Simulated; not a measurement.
Starting structure for S on the 1x1 (111) surface of fcc Rh, one in a 2x1 cell, started at the site 'bridge Rh-Rh (span 2.7 Å)'.

```yaml
crystal:
  lattice:
    - [5.41644, 0.00000, 0.00000]
    - [-1.35411, 2.34539, 0.00000]
    - [0.00000, 0.00000, 26.00000]
  atoms:
    - { symbol: Rh, position: [0.16667, 0.66667, 0.37435] }
    - { symbol: Rh, position: [0.66667, 0.66667, 0.37435] }
    - { symbol: Rh, position: [0.33333, 0.33333, 0.45810] }
    - { symbol: Rh, position: [0.83333, 0.33333, 0.45810] }
    - { symbol: Rh, position: [0.00000, 0.00000, 0.54190] }
    - { symbol: Rh, position: [0.50000, 0.00000, 0.54190] }
    - { symbol: Rh, position: [0.16667, 0.66667, 0.62565] }
    - { symbol: Rh, position: [0.66667, 0.66667, 0.62565] }
    - { symbol: S, position: [0.16667, 0.16667, 0.70796] }
```

The numbers are results of PBE (plane waves to 420 eV, PAW), not measurements.

Set-up: 9 atoms, 6.5 Å thick at the start under the adsorbate (thin: gaps and levels are the slab's own); mesh 6x12x1; 0.1 eV smearing; dipole correction on; 4 atoms held, the rest relaxed; start symmetry kept, larger cells not searched; no spin, no spin-orbit, no U, no dispersion correction. Held atoms (counted from 1): 1, 2, 3, 4.

Task: Which atoms move most when this structure relaxes, how far, and what energy is gained?

Result: the energy falls by 1.07 eV. At the end it is bonded to 3 Rh. In PBE it is, or lies within 0.03 eV of, the lowest of the starts that converged. Moves over a fifth of the largest (Å, atoms counted from 1):

```csv
atom,Δx,Δy,Δz
S9,0.74,0.43,-0.39
```

Path of the relaxation:

```csv
step,E − E_final (eV),largest force component (eV/Å)
1,1.067,1.966
2,0.674,1.064
4,0.539,0.498
5,0.356,0.829
6,0.130,0.842
7,0.038,0.661
9,0.000,0.025
10,0.000,0.025
```
